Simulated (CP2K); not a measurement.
Band structure of Rb2ZnF4 (P1, 7 atoms in the cell).

```
Rb2ZnF4
1.0
    7.43651     0.00000     0.00000
    5.15083     5.36384     0.00000
   -6.29367    -2.68192     2.91527
Rb Zn F
2 1 4
Direct
  0.34352   0.36052   0.99818
  0.64329   0.64625   0.99339
  0.99802   0.99519   0.99702
  0.15429   0.14865   0.00652
  0.85266   0.84699   0.99677
  0.50617   0.99999   0.50361
  0.00205   0.50240   0.50450
```

Method of the run: LDA (Pade form), GPW, DZVP-MOLOPT-SR-GTH basis, GTH-PADE potentials (GTH_POTENTIALS) in CP2K.

Settings: CUTOFF = 600 Ry; REL_CUTOFF = 50 Ry; KPOINTS/SCHEME = MONKHORST-PACK 3 3 4; GAMMA_CENTERED = T; XC_FUNCTIONAL = PADE; Rb/BASIS_SET = DZVP-MOLOPT-SR-GTH; Rb/POTENTIAL = GTH-PADE-q9; Zn/BASIS_SET = DZVP-MOLOPT-SR-GTH; Zn/POTENTIAL = GTH-PADE-q12; F/BASIS_SET = DZVP-MOLOPT-SR-GTH; F/POTENTIAL = GTH-PADE-q7; METHOD = GPW; EPS_DEFAULT = 1e-11; EXTRAPOLATION = USE_GUESS.

The starting cell comes from a database of computed structures (which also holds hypothetical and non-ambient phases and stackings), without a prior relaxation at this level. Its atoms were displaced at random from the sites of space group no. 139. Values carry the incompleteness of an atom-centred basis.

Question: Predict the gap along the standard path and the places of the band edges.

Answer: The gap along the path is 4.06 eV, from X to Γ; the smallest direct gap on it is 5.28 eV.

Levels in eV from the top of the valence band on the SCF mesh, bands 26 to 30:
| point | 26 | 27 | 28 | 29 | 30 |
|---|---|---|---|---|---|
| Γ | -1.42 | -1.40 | -1.22 | -1.21 | 4.06 |
| X | -1.20 | -1.17 | -0.26 | 0.00 | 7.05 |
| Y | -1.22 | -1.17 | -0.27 | -0.05 | 7.09 |
| S | -1.59 | -1.46 | -1.28 | -0.22 | 6.95 |
| Z | -1.40 | -1.40 | -1.22 | -1.22 | 5.00 |
| S1 | -1.59 | -1.46 | -1.28 | -0.22 | 6.95 |
| N | -1.61 | -1.46 | -1.28 | -0.21 | 6.99 |
| P | -1.19 | -1.19 | -0.27 | 0.00 | 7.31 |
| Y1 | -1.22 | -1.17 | -0.27 | -0.05 | 7.09 |

Higher empty bands are left out: an atom-centred basis made for the valence describes them poorly.
